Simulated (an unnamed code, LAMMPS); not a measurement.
Σ57 (227) [1-10] symmetric tilt, annealed from start 1, in Al (fcc). Cell 21.58 × 17.15 × 26.55 Å, Al576, 576 atoms. Prepared with Mendelev's EAM (Al_mm.eam.fs) (LAMMPS): 40 ps at 600 K, cooling over 40 ps and minimisation with the cell free along the normal, at the potential's lattice parameter; then scaled to the PBE one. 

Basis: localised support functions (accuracy medium) on a full density matrix. k-points: zone centre alone; occupations: Fermi-Dirac, 0.10 eV; spin polarisation not allowed. Spin-orbit coupling is left out.

**Question.** Estimate the bonding that PBE, support functions at accuracy medium on the grid of 420 eV run with the unnamed code returns for this input.

**Answer.** 
* **coordination (neighbours within 3.362 Å)**: 27.1 % 11-fold, 70.8 % 12-fold, 2.1 % 13-fold
* **Al-Al bonds, mean ± spread**: 2.881 ± 0.078 Å
* **pressure**: -0.87 GPa
